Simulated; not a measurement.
Take CdSe in the zinc blende structure (space group F-43m, No. 216; a = 6.133 Å) as the base. Axes: x, y, z lie along the cube axes.

Structures relaxed with plane-wave PAW DFT at the r2SCAN level (unnamed code 500 eV), without spin-orbit coupling.

Base:

Simulated powder pattern, Cu Kα1, λ = 1.54056 Å (kinematic, ideal powder, no thermal factors, no anomalous dispersion; the 14 strongest lines at most, above 2 %, up to 2θ = 90°):

```csv
2θ (°),I/Imax (%),hkl
25.13,100,(111)
29.10,3.2,(200)
41.61,74,(220)
49.23,46,(311)
60.31,12,(400)
66.38,18,(331)
75.94,24,(422)
81.48,14,(333)
```

Perturbation: biaxial strain +1.25 %, plane normal [1 -1 1], relaxed out of plane (Cartesian); in-plane vectors clamped, the third vector and the atoms free.

Q: Where do the lines fall after the change?

A: 
Simulated powder pattern, Cu Kα1, λ = 1.54056 Å (kinematic, ideal powder, no thermal factors, no anomalous dispersion; the 14 strongest lines at most, above 2 %, up to 2θ = 90°):

| 2θ (°) | I/Imax (%) | hkl |
|---|---|---|
| 24.88 | 100 | (111) |
| 25.41 | 34 | (1 -1 1) |
| 41.08 | 51 | (220) |
| 41.76 | 49 | (202) |
| 48.62 | 16 | (131) |
| 48.92 | 33 | (311) |
| 49.52 | 14 | (3 -1 1) |
| 60.02 | 16 | (400) |
| 65.49 | 12 | (331) |
| 66.97 | 6.7 | (3 -1 3) |
| 74.84 | 8.3 | (242) |
| 75.31 | 16 | (422) |
| 76.71 | 7.7 | (4 -2 2) |
| 80.52 | 7.4 | (333) |

The indices refer to the base's conventional cell; one index is shown for lines that coincide. The space group is now R3m (No. 160).

Whether these cells are dynamically stable was not tested.
